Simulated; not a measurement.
Consider the following.

```yaml
crystal:
  lattice:
    - [4.67922, 0.00000, 0.00000]
    - [-2.33961, 4.05232, 0.00000]
    - [2.33961, 1.35077, 3.82056]
  atoms:
    - { symbol: Rb, position: [0.00000, 0.00000, 0.00000] }
    - { symbol: Cl, position: [0.00000, 0.50000, 0.50000] }
```

The cell is taken as given.

Transport runs along the normal of the first two printed cell vectors, the (111) plane of the conventional cell.

The gap is the functional's own, uncorrected, and κ follows it; spin-orbit coupling is left out. Mid-gap means the computed energy nearest the middle.

**Question.** Estimate the band gap and the smallest decay constant κ at mid-gap that r2SCAN returns for this system.

**Answer.** Gap 5.55 eV on a 10×10×10 mesh; κ = 0.448 1/Å, at the zone centre.
